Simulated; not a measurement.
The starting structures come from a database of crystals and need not be the phases stable at ambient conditions.

Crystal: Li$_{2}$O$_{2}$ (P6_3/mmc, not sure to be the ambient phase, 8 atoms a cell, 7.9 Å³ an atom); both levels run on this one cell.

Complex bands along the normal of (001) by the program (plane waves, PAW, no spin-orbit coupling). r2SCAN gives a gap of 2.77 eV and a slowest mid-gap decay of 0.331 1/Å.

### Question
What does PBE give on the same cell, and what does that do to the current through 2 nm?

### Answer
Gap 2.18 eV, κ = 0.306 1/Å. The mid-gap transmission through 2 nm changes by exp(2 × 20 × (0.331 − 0.306)) = a factor of 2.7 against r2SCAN.

The program is a quantum-chemistry and plane-wave code.
